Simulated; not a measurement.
An H-capped Ge nanowire along [112], 24 atoms a period besides the caps, relaxed period 7.079 Å, atoms relaxed at each strain.

```json
[
 {"strain": "-0.015", "energy (meV a period)": "+28.7", "axial force (nN)": "-0.89"},
 {"strain": "+0.015", "energy (meV a period)": "+30.3", "axial force (nN)": "+0.92"}
]
```

These are PBE (plane waves to 420 eV, PAW) values and carry that method's errors. Mesh 1×1×6. No spin polarisation. One-dimensional cell, images about 11 Å apart. An idealised model, cut from the bulk lattice. One short period restricts its shape; lower forms weren't sought. Values not marked SOC lack spin–orbit coupling. Long-wave buckling under compression is shut out by the short period. Energies are free energies at a Fermi–Dirac width of 0.02 eV, from the unstrained cell.

Largest distance between nuclei across the axis 11.2 Å.

Q: Work out the axial stiffness dF/dε in two ways, and what it means for a modulus.

A: From the forces: (+0.92 − (-0.89))/0.030 = 60.3 nN. From the energies: (E₊ + E₋)/(ε² c) = 0.0590 eV/(0.015² × 7.079 Å) = 37.04 eV/Å = 59.3 nN. The two agree to within 2 %. A modulus needs an area, which is a convention at this size: a disc as wide as the nuclei (11.2 Å) gives 61 GPa, one 2.5 Å wider 41 GPa.
